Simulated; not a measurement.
A constructed model of the (110) surface of bcc W, a layer of Au in place of the third plane (bottom of the slab: a bare face, its two planes held)

Computed with PBE (plane waves to 420 eV, PAW).

Set-up: 6 atoms, 10.9 Å thick at the start with caps and adatoms (thin: gaps and levels are the slab's own); mesh 14x14x1; 0.1 eV smearing; dipole correction on; 2 atoms held, the rest relaxed; held to the start's symmetry, so lower structures may exist; no spin, no spin-orbit, no U. The Au layer was buried by hand, so this need not be the stable arrangement: Au hardly mixes with W and is expected to favour the surface.

- work function of the top face = 4.71 eV
- energy released by relaxation = 0.72 eV a cell (from a start with the Au layer closer to its W neighbours than planes are in bulk W, so the value depends on that start)
- cost = roughly 3 core-minutes
